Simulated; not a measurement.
System: Be₃N₂ (P6₃/mmc, No. 194, 10 atoms in the cell; start mp-6977; a measured phase of this formula has another space group). Method: dielectric-dependent PBEsol hybrid (plane waves, PAW).

Numerical settings: plane-wave cutoff 460 eV, 9×9×4 k mesh (along the axes of the cell as run), Fermi–Dirac smearing 0.01 eV, exact-exchange fraction 0.206 as found, scalar-relativistic PAW data made under PBE.

Cell (relaxed with PBEsol):

Space group P6₃/mmc (No. 194); a = 2.837 Å, b = 2.837 Å, c = 9.710 Å, α = 90.00°, β = 90.00°, γ = 120.00°

```csv
atom,site,symmetry,x,y,z
Be,4f,3m.,0.3333,0.6667,0.0782
Be,2b,-6m2,0.0000,0.0000,0.2500
N,2a,-3m.,0.0000,0.0000,0.0000
N,2c,-6m2,0.3333,0.6667,0.2500
```

Task: Predict the band gap, smallest direct gap on the k points sampled and direct gap at Γ.

Result: 
* **band gap**: 4.94 eV (indirect)
* **smallest direct gap on the k points sampled**: 6.44 eV
* **direct gap at Γ**: 8.04 eV

Note: cell and atoms aren't relaxed at this level (largest force component 0.02 eV/Å, pressure -3.3 GPa).

The computed numbers hold no vibrational or temperature effects.

The result took very roughly 6 core-minutes.

A start named mp-… is a Materials Project structure, which need not be a measured phase.
